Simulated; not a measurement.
HfO2 with two functionals

Consider HfO2 (space group Pca2_1, No. 29; a = 5.2944 Å, b = 5.0698 Å, c = 5.1018 Å).

(Cell as relaxed with PBE.)

Levels (PAW, earlier PAW set): PBE (420 eV, without spin-orbit coupling); r2SCAN (500 eV, no spin-orbit coupling).

Each level relaxes its own structure. The conduction-band minimum is the lowest point found on a Γ-centred 5×5×5 k-mesh and along symmetry lines, so its place in k is only as fine as that mesh.

```json
[
 {"quantity": "volume per atom", "PBE": "11.41 Å³", "r2SCAN": "11.13 Å³"},
 {"quantity": "space group", "PBE": "Pca2_1 (No. 29)", "r2SCAN": "Pca2_1 (No. 29)"},
 {"quantity": "band gap", "PBE": "4.39 eV", "r2SCAN": "4.97 eV"},
 {"quantity": "gap character", "PBE": "indirect, Γ → k = (0.200, 0.400, 0.400) in the run's primitive reciprocal basis", "r2SCAN": "indirect, Γ → k = (0.200, 0.400, 0.400) in the run's primitive reciprocal basis"}
]
```

PBE's volume per atom lies 0.28 Å³ above r2SCAN's (2.5 %); PBE's band gap lies 0.58 eV below r2SCAN's; the two agree on the space group and gap character. Neither level is exact; r2SCAN is the comparison here, not a measurement.

With Hf present, leaving out spin-orbit coupling can change the band edges. Stability against distortions was not tested. This is not the structure that HfO2 has at room temperature and ambient pressure.
